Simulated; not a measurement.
The reference is SrCl2 in the fluorite structure (space group Fm-3m, No. 225; a = 7.0410 Å). Axes: x, y, z lie along the cube axes.

The values are results of DFT with PBE, PAW potentials and a 420 eV plane-wave cutoff, no spin-orbit coupling, not measurements.

Modification: the cell is scaled by 1.0300 in all directions; the atoms relax in the strained cell.

Task: Predict the stress tensor and what it implies for the stiffness.

Result: Stress of the strained cell less that of the base (GPa, compression positive):
```
  -2.44    0.00    0.00
   0.00   -2.44    0.00
   0.00    0.00   -2.44
```

Then B = −ΔP/(ΔV/V₀) with ΔV/V₀ = 0.0927 gives secant stiffness values (nonlinear terms included at this strain): B ≈ 26 GPa.

As a check, the harmonic strain energy −½ V₀ Δσ:ε is 20 meV/atom; the computed energy rise is 22 meV/atom.

No phonon test of stability was made.
